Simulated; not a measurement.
Start from Be$_{2}$C (space group Fm-3m, No. 225; a = 4.3285 Å). Axes: x, y, z lie along the cube axes.

Method: Kohn–Sham DFT with the PBE functional, run with PAW and 420 eV plane waves, spin-orbit coupling left out.

Modification: tensor shear ε_xy = +1.43 % (engineering shear γ = 0.0286), atoms relaxed at fixed cell.

Q: Predict the stress tensor and what it implies for the stiffness.

A: Stress of the strained cell less that of the base (GPa, compression positive):
```
   0.27   -5.82    0.00
  -5.82    0.27    0.00
   0.00    0.00    0.12
```

Then −Δσ/γ with γ = 2ε = 0.0286 gives secant stiffness values (nonlinear terms included at this strain): C66 ≈ 203 GPa.

Stability against distortions was not tested.
